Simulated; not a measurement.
## W: alloy series

Take W in the bcc (W type) structure (space group Im-3m, No. 229; a = 3.184 Å) as the base.

The other end (x = 1) is Mo in the bcc (W type) structure (space group Im-3m, No. 229): 15.79 Å³/atom, gap zero.

Mo replaces a fraction x of W; each row is one arrangement (x, atoms in the cell, starting space group or random), fully relaxed.

Computed with Kohn–Sham DFT with the PBE functional, run with PAW and 420 eV plane waves, no SOC.

Candidates:
(a) x(Mo) = 0.333, 3 atoms, P-3m1
(b) x(Mo) = 0.5, 4 atoms, Cmme
(c) x(Mo) = 0.75, 4 atoms, R-3m

Before the change:

* **Volume per atom**: 16.13 Å³

Question: Order them by volume per atom, highest first.

Answer: (a) x(Mo) = 0.333, 3 atoms, P-3m1 (16.02 Å³), (b) x(Mo) = 0.5, 4 atoms, Cmme (15.97 Å³), (c) x(Mo) = 0.75, 4 atoms, R-3m (15.88 Å³)

These are small ordered cells, not random alloys; other orderings at the same x differ. No phonon test of stability was made. All final runs are without spin polarisation.
